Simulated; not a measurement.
Worked sum: energy of the reaction between neutral defects in AlN (wurtzite, P6₃mc)

This concerns the energy of the reaction between neutral defects in AlN (wurtzite, P6₃mc). Reaction: cell B + Al (fcc) → cell A. Negative: the products are lower in energy.

A: a supercell of 72 sites of AlN (wurtzite, P6₃mc) with V off the lattice sites (6 N at 2.14–2.34 Å and 6 Al at 2.24–2.44 Å); an odd number of electrons; spin state with PBE: net moment 1.0 μB a cell.

B: a supercell of 72 sites of AlN (wurtzite, P6₃mc) with V on an Al site (4 N at 1.97–2.02 Å); spin state with PBE: net moment 2.0 μB a cell.

Setting: static, neutral cells (PAW) whose structures rest at the PBE level. The program runs with its default PAW set. Other levels take these structures. The lattices are those relaxed with PBE, so at other levels the solids can be strained, which adds to the spread. Larger cells are relaxed from a start prepared with the learned potential CHGNet, on a coarser mesh till forces fall under 0.03 eV/Å, which some starts already meet. A dispersion term (D3(BJ), or D4 for r2SCAN) was computed beside these levels and is taken off wherever the name lacks it. No Hubbard U is applied. No search over spin orders was made beyond those shown. Cell A has symmetry P3m1 within 0.02 Å and got no random move, so less symmetric positions, which may lie lower, weren't tried. Cell B has symmetry P3m1 within 0.02 Å and got no random move, so less symmetric positions, which may lie lower, weren't tried.

Total energies of the cells in eV, at zero smearing width. They compare only within one column; the weights balance every element.

```csv
cell,atoms,weight,PBE,PBEsol
A: AlN:V_i,73,+1,-36177.35351,-35491.94915
B: AlN:V_Al,72,−1,-35645.60343,-34972.52887
Al (fcc),1,−1,-537.50370,-524.54786
```

PBE: (-36177.35351) − (-35645.60343) − (-537.50370) = 5.754 eV.

PBEsol: (-35491.94915) − (-34972.52887) − (-524.54786) = 5.128 eV.

What follows from the PBE value: Per mole of the reaction as written, 5.754 eV × 96.485 = 555.2 kJ.
